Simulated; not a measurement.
Data:

```yaml
crystal:
  lattice:
    - [3.40089, 0.00000, 0.00000]
    - [-1.70045, 2.87342, 0.00000]
    - [0.00000, 0.00000, 5.18600]
  atoms:
    - { symbol: Sc, position: [0.66944, 0.33888, 0.75000] }
    - { symbol: Sc, position: [0.33056, 0.66112, 0.25000] }
```

No spin polarisation.

The values are results of PBE, without spin-orbit coupling, not measurements. k-mesh 20×20×11 (Γ-centred); smearing 0.1 eV (Fermi–Dirac).

Q: What is the computed band gap?

A: Zero.

Q: Estimate the pressure (mean of the normal stresses, compression positive).

A: -1.3 GPa.

The cells carry an imposed strain or load. Stability against distortions was not tested. All final runs are without spin polarisation. The cell was made from Sc in the hcp (Mg type) structure (space group P6_3/mmc, No. 194) by this change: uniaxial strain ε_xx = +2.50 %.
